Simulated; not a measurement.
Spinel ZnAl₂O₄, treated with PBE (PAW).

Run with plane-wave cutoff 520 eV, 8×8×8 k mesh, Fermi–Dirac smearing 0.01 eV, scalar-relativistic PAW data made under PBE.

The cell is scaled about its equilibrium volume:

Shape and atoms are relaxed at each volume.

```
V (Å³/atom)  P (GPa)  direct gap at Γ (eV)
-----------  -------  --------------------
9.356           8.38                 4.165
9.551           3.97                 4.012
9.746           0.00                 3.862
9.940          -3.58                 3.717
10.135         -6.80                 3.575
```

A straight line through the gaps at Γ against ln V gives a volume deformation potential dE_g(Γ)/d ln V of -7.4 eV: the gap at Γ widens under compression.

The program is a code for electronic structure.
